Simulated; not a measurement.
HgS: response to strain

The parent structure is HgS in the zinc blende structure (space group F-43m, No. 216; a = 5.876 Å). Axes: x, y, z lie along the cube axes.

Strains are applied to the cell and any free atomic positions relax; under biaxial strain the out-of-plane vector relaxes too.

Calculations: PBEsol (PAW; 420 eV plane waves; without spin-orbit coupling).

Candidates:
(a) biaxial strain +1.50 %, plane normal [001], relaxed out of plane
(b) biaxial strain +2.50 %, plane normal [001], relaxed out of plane
(c) biaxial strain +2.00 %, plane normal [001], relaxed out of plane

Notes on the quantities. energy relative to the base: free energy F.

Task: Order them by energy relative to the base, highest first.

Result: (b) biaxial strain +2.50 %, plane normal [001], relaxed out of plane (+4.0 meV/atom), (c) biaxial strain +2.00 %, plane normal [001], relaxed out of plane (+2.6 meV/atom), (a) biaxial strain +1.50 %, plane normal [001], relaxed out of plane (+1.4 meV/atom)

Stability against distortions was not tested. All final runs are without spin polarisation.
